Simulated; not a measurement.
Total g(r) from a molecular-dynamics run [in the run: mean pressure 1.0 GPa against a target of 0; Γ point only, which a denser mesh shifts by -0.4 GPa in pressure and 0.07 eV/Å in forces]. All values below come from PBE (plane waves, PAW).

| r (Å) | g(r) |
|---|---|
| 1.02 | 0.00 |
| 1.14 | 0.00 |
| 1.26 | 0.00 |
| 1.38 | 0.00 |
| 1.50 | 0.05 |
| 1.62 | 0.53 |
| 1.74 | 1.50 |
| 1.86 | 1.89 |
| 1.98 | 1.87 |
| 2.10 | 1.72 |
| 2.22 | 1.35 |
| 2.34 | 1.03 |
| 2.46 | 0.60 |
| 2.58 | 0.37 |
| 2.70 | 0.30 |
| 2.82 | 0.46 |
| 2.94 | 0.80 |
| 3.06 | 1.19 |
| 3.18 | 1.33 |
| 3.30 | 1.27 |
| 3.42 | 1.25 |
| 3.54 | 1.36 |
| 3.66 | 1.55 |
| 3.78 | 1.47 |
| 3.90 | 1.16 |
| 4.02 | 0.76 |
| 4.14 | 0.50 |
| 4.26 | 0.43 |
| 4.38 | 0.49 |

Problem. Which system gave this curve?
A) Al (fcc), crystal, 570 K
B) Ag (fcc), crystal, 914 K
C) Be2C (antifluorite type), crystal, 2150 K
D) Al (fcc), crystal, 382 K

Solution. C, Be2C (antifluorite type), crystal, 2150 K
